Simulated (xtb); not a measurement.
xtb 6.7.1, GFN2-xTB: Sr(F)(amdMe)(OH2)2 (CC1[N](C)[Sr](<-[OH2])(<-[OH2])([F])<-[N]=1C), 23 atoms. The geometry is a generated start, not checked to be a minimum at this level.

* **method**: GFN2-xTB
* **--acc**: 1 (default)
* **--etemp (K)**: 300 (default)
* **detailed input (--input)**: none: ANC optimiser, Lindh (1995) Hessian, microcycle=20, maxdispl=1.0, hlow=0.01 (default)
* **basis functions**: 59
* **valence electrons**: 60

```xyz
23

Sr    -1.3484    -0.2261     1.2779
F     -1.1182     0.1921     3.2394
C      1.1151     0.1000    -2.0932
C      0.2357    -0.0522    -0.8748
N      0.6317     0.3609     0.3125
C      1.9407     0.9252     0.5208
N     -0.9442    -0.6079    -0.9468
C     -1.4421    -1.1162    -2.1962
H      0.5075     0.2783    -2.9761
H      1.6851    -0.8159    -2.2450
H      1.8077     0.9274    -1.9729
H      2.0706     1.0710     1.5956
H      2.7410     0.2636     0.1656
H      2.0600     1.9015     0.0295
H     -2.3628    -1.6605    -1.9988
H     -1.6748    -0.3115    -2.9051
H     -0.7377    -1.8040    -2.6772
O     -1.8483     2.2128     1.6534
H     -0.9964     2.6208     1.4631
H     -1.7735     1.9484     2.5830
O     -0.4470    -2.2556     2.4528
H     -0.6156    -1.7006     3.2291
H      0.5139    -2.2514     2.3634
```

The structure is relaxed from this start with --opt LEVEL for the levels crude, sloppy, loose, lax, normal, tight, vtight, extreme, once each. Up to the end of the extreme run atoms move by at most 0.42 Å along an axis.

Choose the cheapest level whose final energy lies within 5 meV of that of extreme.

normal: 22 cycles against 49, ending 1.6 meV above.

| level | cycles | energy above the extreme run (meV) | gradient norm (eV/Å) |
|---|---|---|---|
| crude | 1 | 11 | 0.13 |
| sloppy | 1 | 11 | 0.13 |
| loose | 1 | 11 | 0.13 |
| lax | 1 | 11 | 0.13 |
| normal | 22 | 1.6 | 0.016 |
| tight | 38 | 0.17 | 0.0098 |
| vtight | 46 | under 0.01 | 0.0035 |
| extreme | 49 | — | 0.0022 |
